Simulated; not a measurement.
Start of a relaxation of Pt-slab on TaN(111), N-ended-slab (a run towards one local minimum of the spacing) (the planes next to the gap being N/Ta below and Pt above; layers strained to one cell):

```yaml
crystal:
  lattice:
    - [5.41023, 0.00000, 0.00000]
    - [-2.70511, 4.68539, 0.00000]
    - [0.00000, 0.00000, 34.06000]
  atoms:
    - { symbol: N, position: [0.33333, 0.33333, 0.26424] }
    - { symbol: N, position: [0.66667, 0.00000, 0.26424] }
    - { symbol: N, position: [0.00000, 0.66667, 0.26424] }
    - { symbol: Ta, position: [0.33333, 0.00000, 0.30153] }
    - { symbol: Ta, position: [0.66667, 0.66667, 0.30153] }
    - { symbol: Ta, position: [0.00000, 0.33333, 0.30153] }
    - { symbol: N, position: [0.00000, 0.00000, 0.33882] }
    - { symbol: N, position: [0.33333, 0.66667, 0.33882] }
    - { symbol: N, position: [0.66667, 0.33333, 0.33882] }
    - { symbol: Ta, position: [0.33333, 0.33333, 0.37612] }
    - { symbol: Ta, position: [0.66667, 0.00000, 0.37612] }
    - { symbol: Ta, position: [0.00000, 0.66667, 0.37612] }
    - { symbol: N, position: [0.33333, 0.00000, 0.41341] }
    - { symbol: N, position: [0.66667, 0.66667, 0.41341] }
    - { symbol: N, position: [0.00000, 0.33333, 0.41341] }
    - { symbol: Ta, position: [0.00000, 0.00000, 0.45070] }
    - { symbol: Ta, position: [0.33333, 0.66667, 0.45070] }
    - { symbol: Ta, position: [0.66667, 0.33333, 0.45070] }
    - { symbol: N, position: [0.33333, 0.33333, 0.48799] }
    - { symbol: N, position: [0.66667, 0.00000, 0.48799] }
    - { symbol: N, position: [0.00000, 0.66667, 0.48799] }
    - { symbol: Pt, position: [0.33333, 0.16667, 0.53591] }
    - { symbol: Pt, position: [0.33333, 0.66667, 0.53591] }
    - { symbol: Pt, position: [0.83333, 0.16667, 0.53591] }
    - { symbol: Pt, position: [0.83333, 0.66667, 0.53591] }
    - { symbol: Pt, position: [0.16667, 0.83333, 0.60253] }
    - { symbol: Pt, position: [0.16667, 0.33333, 0.60253] }
    - { symbol: Pt, position: [0.66667, 0.83333, 0.60253] }
    - { symbol: Pt, position: [0.66667, 0.33333, 0.60253] }
    - { symbol: Pt, position: [0.00000, 0.00000, 0.66915] }
    - { symbol: Pt, position: [0.00000, 0.50000, 0.66915] }
    - { symbol: Pt, position: [0.50000, 0.00000, 0.66915] }
    - { symbol: Pt, position: [0.50000, 0.50000, 0.66915] }
    - { symbol: Pt, position: [0.33333, 0.16667, 0.73577] }
    - { symbol: Pt, position: [0.33333, 0.66667, 0.73577] }
    - { symbol: Pt, position: [0.83333, 0.16667, 0.73577] }
    - { symbol: Pt, position: [0.83333, 0.66667, 0.73577] }
```

These are PBE+D3(BJ) (plane waves to 420 eV, PAW) values and carry that method's errors. No spin–orbit coupling; the runs are not spin-polarised. Its k-point mesh 7×7×1, Fermi–Dirac width 0.05 eV. A dipole correction is on.

Held fixed: the whole cell; x and y of atoms 30, 31, 32, 33, 34, 35, 36, 37 are held; free forces relaxed under 0.02 eV/Å.

Problem. What does it relax into, and how much energy is released?

Solution. The energy falls by 7.259 eV, and the end has space group P3, which the start had and the run cannot lower; the largest move of an atom within the cell is 0.489 Å (Ta17).

```yaml
crystal:
  lattice:
    - [5.41023, 0.00000, 0.00000]
    - [-2.70511, 4.68539, 0.00000]
    - [0.00000, 0.00000, 34.06000]
  atoms:
    - { symbol: N, position: [0.33322, 0.33878, 0.26821] }
    - { symbol: N, position: [0.66122, 0.99445, 0.26821] }
    - { symbol: N, position: [0.00555, 0.66678, 0.26821] }
    - { symbol: Ta, position: [0.33351, 0.01069, 0.29451] }
    - { symbol: Ta, position: [0.67718, 0.66649, 0.29451] }
    - { symbol: Ta, position: [0.98931, 0.32282, 0.29451] }
    - { symbol: N, position: [0.00000, 0.00000, 0.33336] }
    - { symbol: N, position: [0.33333, 0.66667, 0.33544] }
    - { symbol: N, position: [0.66667, 0.33333, 0.33335] }
    - { symbol: Ta, position: [0.33343, 0.32834, 0.37258] }
    - { symbol: Ta, position: [0.67166, 0.00509, 0.37258] }
    - { symbol: Ta, position: [0.99491, 0.66657, 0.37258] }
    - { symbol: N, position: [0.33329, 0.96718, 0.40978] }
    - { symbol: N, position: [0.63389, 0.66671, 0.40978] }
    - { symbol: N, position: [0.03282, 0.36611, 0.40978] }
    - { symbol: Ta, position: [0.00000, 0.00000, 0.44121] }
    - { symbol: Ta, position: [0.33333, 0.66667, 0.46504] }
    - { symbol: Ta, position: [0.66667, 0.33333, 0.44116] }
    - { symbol: N, position: [0.33305, 0.30099, 0.47608] }
    - { symbol: N, position: [0.69901, 0.03205, 0.47608] }
    - { symbol: N, position: [0.96795, 0.66695, 0.47608] }
    - { symbol: Pt, position: [0.33339, 0.18010, 0.53592] }
    - { symbol: Pt, position: [0.33333, 0.66667, 0.53955] }
    - { symbol: Pt, position: [0.81990, 0.15329, 0.53592] }
    - { symbol: Pt, position: [0.84671, 0.66661, 0.53592] }
    - { symbol: Pt, position: [0.16846, 0.83727, 0.60699] }
    - { symbol: Pt, position: [0.16273, 0.33119, 0.60699] }
    - { symbol: Pt, position: [0.66881, 0.83154, 0.60699] }
    - { symbol: Pt, position: [0.66667, 0.33333, 0.60571] }
    - { symbol: Pt, position: [0.00000, 0.00000, 0.67633] }
    - { symbol: Pt, position: [0.00000, 0.50000, 0.67546] }
    - { symbol: Pt, position: [0.50000, 0.00000, 0.67546] }
    - { symbol: Pt, position: [0.50000, 0.50000, 0.67546] }
    - { symbol: Pt, position: [0.33333, 0.16667, 0.74561] }
    - { symbol: Pt, position: [0.33333, 0.66667, 0.74530] }
    - { symbol: Pt, position: [0.83333, 0.16667, 0.74561] }
    - { symbol: Pt, position: [0.83333, 0.66667, 0.74561] }
```
